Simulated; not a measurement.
The reference is CdS in the zinc blende structure (space group F-43m, No. 216; a = 5.757 Å). Axes: x, y, z lie along the cube axes.

Calculations: DFT with LDA, PAW potentials and a 420 eV plane-wave cutoff, scalar-relativistic without spin-orbit coupling.

Before the change:

* **Pressure**: 0.00 GPa

One thing is altered: biaxial strain −0.42 %, plane normal [111], relaxed out of plane (Cartesian); in-plane vectors clamped, the third vector and the atoms free.

Q: How does this affect the pressure and out-of-plane strain?

A: The pressure (mean of the normal stresses, compression positive) goes from zero to 0.30 GPa; the out-of-plane strain is +0.40 %.

No phonon test of stability was made.
